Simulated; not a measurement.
Input:

```xyz
14
Lattice="0.0000 3.8718 3.8718 3.8718 0.0000 3.8718 3.8718 3.8718 0.0000" Properties=species:S:1:pos:R:3 pbc="T T T"
Si     2.9039     2.9039     0.9680
Si     2.9039     0.9680     2.9039
Si     0.9680     0.9680     0.9680
Si     0.9680     2.9039     2.9039
Si     5.8077     5.8077     5.8077
Si     3.8718     3.8718     3.8718
N      2.8462     2.8462     2.8462
N      6.8333     4.7821     4.7821
N      4.8974     4.8974     2.8462
N      4.7821     6.8333     4.7821
N      2.8462     4.8974     4.8974
N      6.8333     6.8333     6.8333
N      4.8974     2.8462     4.8974
N      4.7821     4.7821     6.8333
```

Method: r2SCAN, rigid bands (plane waves, PAW, scalar-relativistic). Condition of this run: functional r2SCAN on the same cell. How the cell was made: cell and atoms relaxed with PBEsol.

### Question
What conductivity effective mass do dilute electrons have at 300 K?

### Answer
0.40 mₑ.

### Question
Predict the hole conductivity mass (n e² τ/σ) at 300 K, by direction if it differs.

### Answer
0.88 mₑ.

### Question
And the band gap?

### Answer
4.01 eV at this level; semilocal functionals usually fall short of the measured gap.

Rigid bands, one relaxation time for all states, no polarons. Spin-orbit coupling is left out; where it splits the top of the valence band it changes the hole mass and lowers the gap by about a third of the splitting. Geometry: cell and atoms relaxed with PBEsol.

Si3N4 (Fd-3m) is not the form stable at room temperature and pressure; it is a metastable, high-pressure, high- or low-temperature or hypothetical form.
